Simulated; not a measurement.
Base system: GaN in the zinc blende structure (space group F-43m, No. 216; a = 4.5485 Å). Axes: x, y, z lie along the cube axes.

Level of theory: DFT with PBE, PAW potentials and a 420 eV plane-wave cutoff, scalar-relativistic without spin-orbit coupling.

The change: biaxial strain +2.00 %, plane normal [001], relaxed out of plane (Cartesian); in-plane vectors clamped, the third vector and the atoms free.

Task: What happens to the in-plane stress and hole mass?

Result: The mean in-plane stress (compression positive) comes out as -4.6 GPa; the hole mass comes out as 0.13 mₑ out of plane, 0.88 mₑ in plane (at Γ).

The levels and masses belong to the bands next to the band gap. Masses are band curvatures over ±0.01 Å⁻¹ around the edge. Whether these cells are dynamically stable was not tested. This is not the structure that GaN has at room temperature and ambient pressure.
